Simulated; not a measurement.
A periodic model of molten tantalum oxide (Ta16O39): The frame is taken from the liquid, at a set temperature of 2600 K (mean kinetic temperature of the stretch 2660 K), run with the CHGNet potential and a short-range wall. O atoms were pushed apart under 1.9 Å during the dynamics, to hinder bonds among them. The volume is set by the preparation, not predicted. It is a model cell: composition and starting density were chosen by hand, and all elements were melted together. Formal charges leave 2 electrons over. Levels lie close to the Fermi energy in this frame, and no moments were tried. The stretch lasted under a few ps.

```xyz
55
Lattice="9.0792 0.0000 0.0000 0.0000 9.0792 0.0000 0.0000 0.0000 9.0792" Properties=species:S:1:pos:R:3 pbc="T T T"
Ta     4.2508     6.5383     8.5311
Ta     1.3639     3.4865     8.4846
Ta     2.7799     0.5766     7.2508
Ta     3.8830     6.6859     3.4935
Ta     3.6327     2.0627     1.5453
Ta     6.5345     3.7434     9.0547
Ta     7.1125     3.0676     5.9905
Ta     7.1195     5.2676     3.2237
Ta     0.2372     6.1609     6.1523
Ta     8.8378     0.3357     6.3009
Ta     1.1563     4.9351     2.9531
Ta     0.5759     1.3255     2.6381
Ta     4.7022     1.0072     4.4261
Ta     5.9988     0.4437     8.5063
Ta     3.4415     4.3473     5.7131
Ta     8.5689     7.9418     0.7506
O      2.9152     7.9023     8.3266
O      0.2790     7.3069     7.7875
O      8.4258     3.7795     8.8094
O      3.4326     1.9596     5.2355
O      1.5737     5.2035     7.8091
O      4.8570     0.8531     2.3190
O      1.7715     2.0404     0.5611
O      4.1515     8.0258     4.6298
O      7.0872     3.6675     4.1293
O      3.4033     6.3942     6.3282
O      6.6595     8.4841     0.9631
O      4.2116     6.5906     1.5546
O      5.8497     7.4471     7.9217
O      5.1110     3.9175     5.5695
O      2.2684     1.8262     3.1102
O      5.8711     2.3830     7.2675
O      7.4875     4.8647     6.3026
O      5.8383     6.3513     3.6938
O      3.0003     4.7222     3.6007
O      1.2889     4.6143     5.2773
O      6.7228     4.6478     1.5377
O      0.8375     8.8908     1.5263
O      4.2841     3.7682     1.3587
O      0.1538     3.2892     2.8937
O      5.0506     4.9864     7.8470
O      9.0329     2.2218     6.4142
O      8.6531     6.2736     1.4966
O      4.4580     0.4000     6.5941
O      7.9316     0.5038     8.3260
O      8.1229     7.7041     5.5728
O      2.2523     6.7176     2.8025
O      2.6881     2.8431     7.2737
O      6.3641     2.2548     0.7321
O      4.1870     0.9716     8.9846
O      1.6387     8.8316     5.8602
O      6.4717     1.1471     4.9945
O      8.6574     5.9296     4.2487
O      0.0740     1.0023     4.3125
O      1.5198     4.6103     1.1385
```

Level of theory: PBE, scalar-relativistic without spin-orbit coupling (plane waves to 420 eV, PAW). Sampling: the zone centre alone; Fermi-Dirac width 0.1 eV; no spin polarisation. One k-point is coarse where levels lie close to the Fermi energy, as here: forces can move by some tenths of an eV/Å on a denser mesh.

### Question
What static pressure (without the ions' kinetic part) does the frame have on this sampling and cutoff?

### Answer
-0.76 GPa

### Question
Predict the force on each atom.

### Answer

```csv
atom,Fx,Fy,Fz
Ta1,0.91,1.14,0.34
Ta2,-4.08,3.95,0.68
Ta3,1.13,-1.66,0.31
Ta4,0.50,-2.58,-3.01
Ta5,-0.31,1.25,-1.45
Ta6,-0.22,4.87,-4.60
Ta7,0.56,0.02,-1.43
Ta8,3.47,-1.19,0.23
Ta9,-1.04,-1.36,1.53
Ta10,1.40,-2.99,0.08
Ta11,0.80,1.36,-0.30
Ta12,0.64,5.02,1.78
Ta13,0.96,-5.04,-0.12
Ta14,0.00,-1.34,-0.75
Ta15,-4.72,2.38,2.27
Ta16,-2.21,-2.30,-5.40
O17,-0.34,2.29,-0.93
O18,-1.72,1.00,1.55
O19,-0.04,-1.04,-1.15
O20,-0.75,2.10,-0.80
O21,-0.03,-0.14,-1.21
O22,-0.62,0.71,3.87
O23,1.12,-1.67,1.28
O24,0.70,5.58,-0.23
O25,-0.72,-0.74,-0.46
O26,0.28,-4.42,-1.31
O27,1.78,-0.11,1.10
O28,1.49,0.27,-2.70
O29,-1.99,1.91,1.36
O30,2.22,-0.59,-1.19
O31,1.93,-0.70,-1.47
O32,1.95,-0.10,2.14
O33,2.27,0.71,1.68
O34,-1.26,0.87,0.97
O35,2.66,-1.52,2.58
O36,-0.17,1.13,-0.01
O37,-0.45,1.39,0.45
O38,0.12,-0.62,0.36
O39,-0.74,-2.61,-0.20
O40,-0.21,-0.31,-0.71
O41,0.19,-1.61,2.09
O42,-2.49,1.84,0.53
O43,-0.33,0.76,1.61
O44,1.16,-0.92,0.45
O45,1.16,-0.20,-2.32
O46,0.97,1.33,1.16
O47,-5.41,1.47,0.12
O48,0.82,-0.69,-0.39
O49,-0.24,-6.78,1.75
O50,-1.30,1.13,0.81
O51,-0.11,1.09,1.83
O52,-0.31,1.34,-0.05
O53,0.95,-0.76,-3.38
O54,-1.09,-1.89,0.07
O55,0.78,-0.99,0.58
```
(forces in eV/Å)
